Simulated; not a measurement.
The reference is BAs in the zinc blende structure (space group F-43m, No. 216; a = 4.809 Å). Axes: x, y, z lie along the cube axes.

The values are results of PBE, PAW, 420 eV (without spin-orbit coupling), earlier PAW set, not measurements.

Strains are applied to the cell and any free atomic positions relax; under stress the whole cell relaxes.

One change was made to it. Results:

The band gap shrinks by 0.08 eV (1.21 eV → 1.13 eV); the energy increases by 1.9 meV/atom.

Q: Which of these changes matches the shifts?
A. uniaxial strain ε_xx = +1.28 %
B. uniaxial stress, 8 GPa compression along x
C. isotropic strain −0.71 %
D. uniaxial strain ε_xx = +2.63 %

A: A, uniaxial strain ε_xx = +1.28 %. For comparison, the band gap in the other runs: isotropic strain −0.71 % gives 1.19 eV; uniaxial stress, 8 GPa compression along x gives 0.58 eV; uniaxial strain ε_xx = +2.63 % gives 1.04 eV.

Beyond what the load breaks, stability against distortions was not tested.
